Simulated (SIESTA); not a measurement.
Band structure of Cl (P1, 4 atoms in the cell).

```xyz
4
Lattice="2.2400 -3.1200 0.0000 2.2400 3.1200 0.0000 0.0000 0.0000 8.2600" Properties=species:S:1:pos:R:3 pbc="T T T"
Cl     3.9367     0.0089     7.4293
Cl     2.7739    -0.0081     3.2852
Cl     1.7016    -0.0102     4.9795
Cl     0.5477     0.0094     0.8260
```

Method of the run: GGA PBE, numerical atomic orbitals TZP, PseudoDojo PBE standard norm-conserving potentials (rewritten from UPF to PSML) run with SIESTA.

Settings: XC.functional = GGA; XC.authors = PBE; potentials = PseudoDojo PBE standard; PAO.BasisSize = TZP; PAO.EnergyShift = 0.005 Ry; MeshCutoff = 300 Ry; kgrid.MonkhorstPack = 7 7 3; OccupationFunction = FD; ElectronicTemperature = 232.09 K; MaxSCFIterations = 150; SCF.Mixer.Method = Broyden; SCF.Mixer.Weight = 0.25; SCF.Mixer.History = 6; SCF.DM.Tolerance = 1.0E-04.

The starting cell has typed, rounded lattice constants, without a prior relaxation at this level. Its atoms were displaced at random from the sites of space group no. 64. Values carry the incompleteness of an atom-centred basis.

### Question
Predict the gap along the standard path and the places of the band edges.

### Answer
The gap along the path is 2.55 eV, direct at Γ to within 0.01 eV. Another conduction valley lies within 0.1 eV, so the order of the valleys is not sure.

Levels in eV from the top of the valence band on the path, bands 11 to 15:
```json
[
 {"point": "Γ", "11": "-0.65", "12": "-0.30", "13": "-0.09", "14": "-0.01", "15": "2.55"},
 {"point": "X", "11": "-0.87", "12": "-0.69", "13": "-0.21", "14": "-0.02", "15": "2.69"},
 {"point": "S", "11": "-0.56", "12": "-0.53", "13": "-0.14", "14": "-0.12", "15": "2.86"},
 {"point": "R", "11": "-0.45", "12": "-0.42", "13": "-0.02", "14": "0.00", "15": "2.73"},
 {"point": "A", "11": "-0.44", "12": "-0.43", "13": "-0.40", "14": "-0.39", "15": "2.68"},
 {"point": "Z", "11": "-0.58", "12": "-0.57", "13": "-0.05", "14": "-0.05", "15": "2.75"},
 {"point": "Y", "11": "-1.00", "12": "-0.88", "13": "-0.30", "14": "-0.02", "15": "2.60"},
 {"point": "X1", "11": "-0.87", "12": "-0.69", "13": "-0.21", "14": "-0.02", "15": "2.69"},
 {"point": "A1", "11": "-0.44", "12": "-0.43", "13": "-0.40", "14": "-0.39", "15": "2.68"},
 {"point": "T", "11": "-0.66", "12": "-0.65", "13": "-0.50", "14": "-0.46", "15": "2.63"}
]
```

Higher empty bands are left out: an atom-centred basis made for the valence describes them poorly.
